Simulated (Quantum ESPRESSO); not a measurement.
**Worked example: self-consistent single point of Cs2BiAuBr6 (Fm-3m, 10 atoms in the cell) in Quantum ESPRESSO**

Method: PBEsol, PseudoDojo standard norm-conserving (PBESOL) pseudopotentials (plane waves; Quantum ESPRESSO).

Input:

```fortran
&control
   calculation = 'scf'
   outdir = './tmp/'
   pseudo_dir = './'
   tprnfor = .true.
   tstress = .true.
/
&system
   ibrav = 0
   nat = 10
   ntyp = 4
   ecutwfc = 80
   occupations = 'smearing'
   smearing = 'gaussian'
   degauss = 0.00147
/
&electrons
   conv_thr = 1.0e-11
   mixing_beta = 0.7
/
ATOMIC_SPECIES
Cs   132.9055  Cs.upf
Bi   208.9804  Bi.upf
Au   196.9666  Au.upf
Br    79.9040  Br.upf
ATOMIC_POSITIONS bohr
Cs   16.234698553   16.234698553   16.234698553
Cs    5.411566184    5.411566184    5.411566184
Bi    0.000000000    0.000000000    0.000000000
Au   10.823132368   10.823132368   10.823132368
Br    5.465465383   10.823132368   10.823132368
Br   16.180799354   10.823132368   10.823132368
Br   10.823132368    5.465465383   10.823132368
Br   10.823132368   16.180799354   10.823132368
Br   10.823132368   10.823132368    5.465465383
Br   10.823132368   10.823132368   16.180799354
K_POINTS automatic
3 3 3  0 0 0
CELL_PARAMETERS angstrom
   0.000000000     5.727355000     5.727355000
   5.727355000     0.000000000     5.727355000
   5.727355000     5.727355000     0.000000000
```

Output, abridged:

```
     Message from routine setup:
     using ibrav=0 with symmetry is DISCOURAGED, use correct ibrav instead
     G-vector sticks info
     --------------------
     sticks:   dense  smooth     PW     G-vecs:    dense   smooth      PW
     Sum        5173    5173   1369               245225   245225   33487

     bravais-lattice index     =            0
     lattice parameter (alat)  =      15.3062  a.u.
     unit-cell volume          =    2535.6477 (a.u.)^3
     number of atoms/cell      =           10
     number of atomic types    =            4
     number of electrons       =        94.00
     number of Kohn-Sham states=           56
     kinetic-energy cutoff     =      80.0000  Ry
     charge density cutoff     =     320.0000  Ry
     scf convergence threshold =      1.0E-11
     mixing beta               =       0.7000
     number of iterations used =            8  plain     mixing
     Exchange-correlation= PBESOL
                           (   1   4  10   8   0   0   0)

     crystal axes: (cart. coord. in units of alat)
               a(1) = (   0.000000   0.707107   0.707107 )
               a(2) = (   0.707107   0.000000   0.707107 )
               a(3) = (   0.707107   0.707107   0.000000 )

     reciprocal axes: (cart. coord. in units 2 pi/alat)
               b(1) = ( -0.707107  0.707107  0.707107 )
               b(2) = (  0.707107 -0.707107  0.707107 )
               b(3) = (  0.707107  0.707107 -0.707107 )

     ./Cs.upf
     Pseudo is Norm-conserving + core correction, Zval =  9.0
     Using radial grid of 2384 points,  8 beta functions with:

     ./Bi.upf
     Pseudo is Norm-conserving + core correction, Zval = 15.0
     Using radial grid of 1474 points,  8 beta functions with:

     ./Au.upf
     Pseudo is Norm-conserving + core correction, Zval = 19.0
     Using radial grid of 1340 points,  7 beta functions with:

     ./Br.upf
     Pseudo is Norm-conserving + core correction, Zval =  7.0
     Using radial grid of 1098 points,  6 beta functions with:

     atomic species   valence    mass     pseudopotential
     Cs                9.00   132.90550     Cs( 1.00)
     Bi               15.00   208.98040     Bi( 1.00)
     Au               19.00   196.96660     Au( 1.00)
     Br                7.00    79.90400     Br( 1.00)

     48 Sym. Ops., with inversion, found

   Cartesian axes

     site n.     atom                  positions (alat units)
         1        Cs     tau(   1) = (   1.0606602   1.0606602   1.0606602  )
         2        Cs     tau(   2) = (   0.3535534   0.3535534   0.3535534  )
         3        Bi     tau(   3) = (   0.0000000   0.0000000   0.0000000  )
         4        Au     tau(   4) = (   0.7071068   0.7071068   0.7071068  )
         5        Br     tau(   5) = (   0.3570748   0.7071068   0.7071068  )
         6        Br     tau(   6) = (   1.0571388   0.7071068   0.7071068  )
         7        Br     tau(   7) = (   0.7071068   0.3570748   0.7071068  )
         8        Br     tau(   8) = (   0.7071068   1.0571388   0.7071068  )
         9        Br     tau(   9) = (   0.7071068   0.7071068   0.3570748  )
        10        Br     tau(  10) = (   0.7071068   0.7071068   1.0571388  )

     number of k points=     4  Gaussian smearing, width (Ry)=  0.0015
                       cart. coord. in units 2pi/alat
        k(    1) = (   0.0000000   0.0000000   0.0000000), wk =   0.0740741
        k(    2) = (   0.2357023   0.2357023  -0.2357023), wk =   0.5925926
        k(    3) = (   0.4714045   0.0000000   0.0000000), wk =   0.4444444
        k(    4) = (  -0.0000000  -0.4714045   0.4714045), wk =   0.8888889

     Dense  grid:   245225 G-vectors     FFT dimensions: (  90,  90,  90)

     Initial potential from superposition of free atoms

     starting charge      93.9259, renormalised to      94.0000

     Self-consistent Calculation

     iteration #  1     ecut=    80.00 Ry     beta= 0.70
     Davidson diagonalization with overlap
     ethr =  1.00E-02,  avg # of iterations =  6.5

     Threshold (ethr) on eigenvalues was too large:
     Diagonalizing with lowered threshold

     Davidson diagonalization with overlap
     ethr =  3.32E-04,  avg # of iterations =  7.0

     total energy              =    -740.88400346 Ry
     estimated scf accuracy    <       0.31579925 Ry

     iteration #  2     ecut=    80.00 Ry     beta= 0.70
     Davidson diagonalization with overlap
     ethr =  3.36E-04,  avg # of iterations =  2.5

     total energy              =    -740.96719718 Ry
     estimated scf accuracy    <       0.23148151 Ry

     iteration #  3     ecut=    80.00 Ry     beta= 0.70
     Davidson diagonalization with overlap
     ethr =  2.46E-04,  avg # of iterations =  2.0

     total energy              =    -741.01757524 Ry
     estimated scf accuracy    <       0.00728676 Ry

   [... 7 blocks of this kind left out ...]

     iteration # 11     ecut=    80.00 Ry     beta= 0.70
     Davidson diagonalization with overlap
     ethr =  3.37E-13,  avg # of iterations =  4.2

     total energy              =    -741.02049774 Ry
     estimated scf accuracy    <          1.5E-11 Ry

     iteration # 12     ecut=    80.00 Ry     beta= 0.70
     Davidson diagonalization with overlap
     ethr =  1.00E-13,  avg # of iterations =  2.5

     End of self-consistent calculation

          k = 0.0000 0.0000 0.0000 ( 30731 PWs)   bands (ev):

  -100.0036 -51.3511 -51.3511 -51.3511 -19.0858 -19.0858 -19.0595 -19.0595
   -19.0595 -16.8957 -16.8911 -10.7579 -10.2107 -10.2107 -10.2107 -10.0493
   -10.0493  -6.5525  -3.7357  -3.7357  -3.7357  -3.6836  -3.6836  -3.6836
    -0.2175  -0.2175  -0.2175   0.2152   0.2152   0.2451   0.7883   0.7883
     0.7883   2.1520   2.1520   2.1520   2.2108   2.2108   2.2108   2.3073
     2.3073   2.3073   2.7096   2.7096   2.7096   3.6858   3.6858   5.8892
     5.8892   5.8892   6.9739   7.7019   8.4237   8.4237   8.9456   9.3299

          k = 0.2357 0.2357-0.2357 ( 30618 PWs)   bands (ev):

  -100.0036 -51.3511 -51.3511 -51.3511 -19.0858 -19.0858 -19.0595 -19.0595
   -19.0595 -16.8944 -16.8921 -10.6790 -10.3259 -10.1882 -10.1882 -10.0746
   -10.0746  -6.4687  -3.7109  -3.7109  -3.6844  -3.6844  -3.6812  -3.6560
    -1.0005  -0.4550  -0.4550   0.7765   0.8215   0.8215   0.8874   0.8874
     1.1481   1.7744   1.7744   2.0050   2.2176   2.2176   2.2795   2.3473
     2.3473   2.4083   2.4493   2.4493   2.5571   3.0368   3.0368   4.6930
     6.9743   6.9743   8.1303   8.4070   8.9504   8.9504   9.1551   9.5698

   [... 2 blocks of this kind left out ...]

     the Fermi energy is     4.0017 ev

!    total energy              =    -741.02049774 Ry
     estimated scf accuracy    <          1.3E-12 Ry
     smearing contrib. (-TS)   =      -0.00000000 Ry
     internal energy E=F+TS    =    -741.02049774 Ry

     The total energy is F=E-TS. E is the sum of the following terms:
     one-electron contribution =    -374.61983716 Ry
     hartree contribution      =     217.40474517 Ry
     xc contribution           =    -181.67474651 Ry
     ewald contribution        =    -402.13065924 Ry

     convergence has been achieved in  12 iterations

     Forces acting on atoms (cartesian axes, Ry/au):

     atom    1 type  1   force =     0.00000000   -0.00000000   -0.00000000
     atom    2 type  1   force =     0.00000000    0.00000000    0.00000000
     atom    3 type  2   force =     0.00000000   -0.00000000   -0.00000000
     atom    4 type  3   force =    -0.00000000    0.00000000   -0.00000000
     atom    5 type  4   force =     0.00312670    0.00000000    0.00000000
     atom    6 type  4   force =    -0.00312670   -0.00000000    0.00000000
     atom    7 type  4   force =     0.00000000    0.00312670   -0.00000000
     atom    8 type  4   force =     0.00000000   -0.00312670    0.00000000
     atom    9 type  4   force =     0.00000000    0.00000000    0.00312670
     atom   10 type  4   force =     0.00000000    0.00000000   -0.00312670

     Total force =     0.007659     Total SCF correction =     0.000000

          total   stress  (Ry/bohr**3)                   (kbar)     P=      -17.76
  -0.00012071   0.00000000   0.00000000          -17.76        0.00        0.00
   0.00000000  -0.00012071  -0.00000000            0.00      -17.76       -0.00
  -0.00000000  -0.00000000  -0.00012071           -0.00       -0.00      -17.76

   JOB DONE.
```

The run converged in 12 iterations.

The starting cell comes from a database of computed structures (which also holds hypothetical and non-ambient phases and stackings), without a prior relaxation at this level.

Cost on one core of a shared machine: roughly 7 min.
